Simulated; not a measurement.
## Mo, response to strain

The reference is Mo in the bcc (W type) structure (space group Im-3m, No. 229; relaxed with 0.1 eV smearing).

```
Mo
1.0
   -1.58059     1.58059     1.58059
    1.58059    -1.58059     1.58059
    1.58059     1.58059    -1.58059
Mo
1
Cartesian
  0.00000   0.00000   0.00000
```

Cartesian axes are those of the cell as printed.

Strains are applied to the cell and any free atomic positions relax; under biaxial strain the out-of-plane vector relaxes too.

Levels (PAW, earlier PAW set): PBE (420 eV, no spin-orbit coupling); r2SCAN (500 eV, no SOC).

The base cell above is that of PBE; each level relaxes its own structures.

Notes on the quantities. energy relative to the base: free energy F.

```json
[
 {"case": "biaxial strain −3.71 %, plane normal [001], relaxed out of plane", "energy relative to the base, PBE": "+73 meV/atom", "energy relative to the base, r2SCAN": "+78 meV/atom"},
 {"case": "biaxial strain −2.89 %, plane normal [001], relaxed out of plane", "energy relative to the base, PBE": "+44 meV/atom", "energy relative to the base, r2SCAN": "+47 meV/atom"},
 {"case": "biaxial strain −1.76 %, plane normal [111], relaxed out of plane", "energy relative to the base, PBE": "+12 meV/atom", "energy relative to the base, r2SCAN": "+13 meV/atom"},
 {"case": "isotropic strain −5.29 %", "energy relative to the base, PBE": "+0.382 eV/atom", "energy relative to the base, r2SCAN": "+0.396 eV/atom"},
 {"case": "isotropic strain +0.18 %", "energy relative to the base, PBE": "+0.4 meV/atom", "energy relative to the base, r2SCAN": "+0.4 meV/atom"},
 {"case": "uniaxial strain ε_xx = +1.06 %", "energy relative to the base, PBE": "+2.5 meV/atom", "energy relative to the base, r2SCAN": "+2.6 meV/atom"},
 {"case": "uniaxial strain ε_yy = −2.73 %", "energy relative to the base, PBE": "+18 meV/atom", "energy relative to the base, r2SCAN": "+19 meV/atom"},
 {"case": "uniaxial strain ε_zz = −0.75 %", "energy relative to the base, PBE": "+1.3 meV/atom", "energy relative to the base, r2SCAN": "+1.4 meV/atom"},
 {"case": "uniaxial strain ε_zz = −0.19 %", "energy relative to the base, PBE": "+0.1 meV/atom", "energy relative to the base, r2SCAN": "+0.1 meV/atom"},
 {"case": "uniaxial strain ε_zz = +5.83 %", "energy relative to the base, PBE": "+67 meV/atom", "energy relative to the base, r2SCAN": "+72 meV/atom"},
 {"case": "tensor shear ε_xz = +0.68 %", "energy relative to the base, PBE": "+0.9 meV/atom", "energy relative to the base, r2SCAN": "+0.9 meV/atom"},
 {"case": "tensor shear ε_yz = −3.10 %", "energy relative to the base, PBE": "+19 meV/atom", "energy relative to the base, r2SCAN": "+20 meV/atom"}
]
```

The two levels differ by at most about 13 meV/atom. They put the cases in the same order.

Stability against distortions was not tested. The final runs are not spin-polarised.
